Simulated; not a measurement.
Base system: MgO in the rock salt structure (space group Fm-3m, No. 225; a = 4.254 Å). Axes: x, y, z lie along the cube axes.

(Cell as relaxed with PBE.)

Levels (PAW, earlier PAW set): PBE (420 eV, no SOC); r2SCAN (500 eV, scalar-relativistic without spin-orbit coupling).

Each level relaxes its own structure.

```csv
base,PBE,r2SCAN
volume per atom,9.63 Å³,9.31 Å³
lattice parameter a,4.254 Å,4.208 Å
band gap,4.46 eV,5.68 eV
```

Perturbation: the cell is compressed by 5.34 % along x with no lateral relaxation, atoms relaxed at fixed cell.

```json
[
 {"quantity": "electron mass (principal values)", "PBE": "0.34, 0.34, 0.39 mₑ (at Γ)", "r2SCAN": "0.36, 0.36, 0.42 mₑ (at Γ)"},
 {"quantity": "stress (xx, yy, zz, yz, xz, xy; compression positive)", "PBE": "(20.07, 5.36, 5.36, 0.00, 0.00, 0.00) GPa", "r2SCAN": "(23.08, 5.62, 5.62, 0.00, 0.00, 0.00) GPa"},
 {"quantity": "band gap", "PBE": "4.93 eV", "r2SCAN": "6.19 eV"},
 {"quantity": "shift of the gap caused by the change", "PBE": "+0.47 eV", "r2SCAN": "+0.51 eV"}
]
```

PBE's band gap lies 1.26 eV below r2SCAN's; PBE's shift of the gap caused by the change lies 0.04 eV below r2SCAN's. Neither level is exact; r2SCAN is the comparison here, not a measurement.

The cells carry an imposed strain or load. Masses are band curvatures over ±0.01 Å⁻¹ around the edge. Stability against distortions was not tested.
